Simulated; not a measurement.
Given:

End structure of a constructed model of the (110) surface of bcc Mo, a pseudomorphic layer of In in the host's stacking (bottom of the slab: a bare face, its two planes held):

```yaml
crystal:
  lattice:
    - [2.73735, 0.00000, 0.00000]
    - [-0.91245, 2.58080, 0.00000]
    - [0.00000, 0.00000, 30.00000]
  atoms:
    - { symbol: Mo, position: [0.50000, 0.50000, 0.26969] }
    - { symbol: Mo, position: [0.00000, 0.00000, 0.34419] }
    - { symbol: Mo, position: [0.50000, 0.50000, 0.41875] }
    - { symbol: Mo, position: [0.00000, 0.00000, 0.49333] }
    - { symbol: Mo, position: [0.50000, 0.50000, 0.56774] }
    - { symbol: Mo, position: [0.00000, 0.00000, 0.64099] }
    - { symbol: In, position: [0.50000, 0.50000, 0.72799] }
```

Model: 7-atom slab, 13.8 Å thick at the start with caps and adatoms (thin: gaps and levels are the slab's own), 14x14x1 mesh, Fermi-Dirac 0.1 eV, dipole correction, 2 atoms held, the rest relaxed; held to the start's symmetry, so lower structures may exist; no spin, no spin-orbit, no U. It is one candidate, not shown to be the stable structure of the face.

Problem. Give the work function of the top face at the level PBE.

Solution. 3.99 eV
